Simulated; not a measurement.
Consider CdSe in the zinc blende structure (space group F-43m, No. 216).

```
CELL_PARAMETERS angstrom
      0.00000     3.09821     3.09821
      3.09821     0.00000     3.09821
      3.09821     3.09821     0.00000
ATOMIC_POSITIONS crystal
  Cd 0.00000 0.00000 0.00000
  Se 0.25000 0.25000 0.25000
```

Cartesian axes are those of the cell as printed.

Method: PBE, no spin-orbit coupling.

One thing is altered: the cell is stretched by 2.50 % along z with no lateral relaxation; the atoms relax in the strained cell.

Problem. Predict the stress tensor and what it implies for the stiffness.

Solution. Stress of the strained cell less that of the base (GPa, compression positive):
```
  -0.89    0.00    0.00
   0.00   -0.89    0.00
   0.00    0.00   -1.37
```

Then −Δσ_ii/ε with ε = 0.0250 gives secant stiffness values (nonlinear terms included at this strain): C33 ≈ 55 GPa, C13 ≈ 36 GPa and C23 ≈ 36 GPa.

No phonon test of stability was made.
